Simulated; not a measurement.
The parent structure is SnTe in the rock salt structure (space group Fm-3m, No. 225; a = 6.409 Å). Axes: x, y, z lie along the cube axes.

Method: PBE, PAW, 420 eV (no spin-orbit coupling).

Base values:

| Quantity | Value |
|---|---|
| Band gap | 0.05 eV |
| Pressure | 0.0 GPa |
| Shortest interatomic distance | 3.205 Å |

One thing is altered: the cell is compressed by 0.50 % along z with no lateral relaxation, atoms relaxed at fixed cell.

**Question.** What happens to the band gap, pressure, shortest interatomic distance and energy relative to the base?

**Answer.** The band gap goes from 0.05 eV to zero; the pressure (mean of the normal stresses, compression positive) goes from zero to 0.2 GPa; the shortest interatomic distance shrinks by 0.016 Å (3.205 Å → 3.189 Å); the energy grows by 0.3 meV/atom.

With Te present, leaving out spin-orbit coupling can change the band edges. The cells carry an imposed strain or load. Whether these cells are dynamically stable was not tested. All final runs are without spin polarisation. Gaps under 0.05 eV, about the width of the smearing, are given as zero. The zero or small gap of SnTe can change with the level of theory.
